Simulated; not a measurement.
Start of a relaxation of (Ge)5/(GaAs)9 zinc blende (110) superlattice on Ge (the substrate's cell is 0.3 % off cubic on its mesh, so the two in-plane strains differ):

```xyz
28
Lattice="4.0776 0.0000 0.0000 0.0000 5.7506 0.0000 0.0000 0.0000 28.4894" Properties=species:S:1:pos:R:3 pbc="T T T"
Ge     0.0000     0.0000     0.0000
Ge     2.0388     1.4377     0.0000
Ge     2.0388     2.8753     2.0388
Ge     0.0000     4.3130     2.0388
Ge     0.0000     0.0000     4.0777
Ge     2.0388     1.4377     4.0777
Ge     2.0388     2.8753     6.1165
Ge     0.0000     4.3130     6.1165
Ge     0.0000     0.0000     8.1553
Ge     2.0388     1.4377     8.1553
Ga     2.0388     2.8753    10.1911
As     0.0000     4.3130    10.1911
Ga     0.0000     0.0000    12.2239
As     2.0388     1.4377    12.2239
Ga     2.0388     2.8753    14.2567
As     0.0000     4.3130    14.2567
Ga     0.0000     0.0000    16.2895
As     2.0388     1.4377    16.2895
Ga     2.0388     2.8753    18.3223
As     0.0000     4.3130    18.3223
Ga     0.0000     0.0000    20.3551
As     2.0388     1.4377    20.3551
Ga     2.0388     2.8753    22.3879
As     0.0000     4.3130    22.3879
Ga     0.0000     0.0000    24.4208
As     2.0388     1.4377    24.4208
Ga     2.0388     2.8753    26.4535
As     0.0000     4.3130    26.4535
```

Method: PBE (plane waves to 420 eV, PAW). No spin–orbit coupling. Its k-point mesh 8×6×1, Fermi–Dirac width 0.01 eV.

Held fixed: cell quantities a, b, angles; free forces relaxed under 0.02 eV/Å.

What does it relax into, and how much energy is released?

The energy falls by 0.052 eV, and the end has space group Pmm2, which the start had and the run cannot lower.

```xyz
28
Lattice="4.0776 0.0000 0.0000 0.0000 5.7506 0.0000 0.0000 0.0000 28.5021" Properties=species:S:1:pos:R:3 pbc="T T T"
Ge     0.0000    -0.0436     0.0331
Ge     2.0388     1.3918    -0.0310
Ge     2.0388     2.7651     2.0400
Ge     0.0000     4.2077     2.0369
Ge     0.0000    -0.0978     4.0795
Ge     2.0388     1.3450     4.0795
Ge     2.0388     2.7651     6.1190
Ge     0.0000     4.2077     6.1220
Ge     0.0000    -0.0436     8.1258
Ge     2.0388     1.3918     8.1899
Ga     2.0388     2.8790    10.1741
As     0.0000     4.3332    10.2116
Ga     0.0000     0.0641    12.2324
As     2.0388     1.4969    12.2442
Ga     2.0388     2.9274    14.2753
As     0.0000     4.3627    14.2607
Ga     0.0000     0.0519    16.2970
As     2.0388     1.4867    16.3025
Ga     2.0388     2.9267    18.3305
As     0.0000     4.3621    18.3305
Ga     0.0000     0.0519    20.3640
As     2.0388     1.4867    20.3585
Ga     2.0388     2.9274    22.3857
As     0.0000     4.3627    22.4003
Ga     0.0000     0.0641    24.4287
As     2.0388     1.4969    24.4168
Ga     2.0388     2.8790    26.4869
As     0.0000     4.3332    26.4494
```
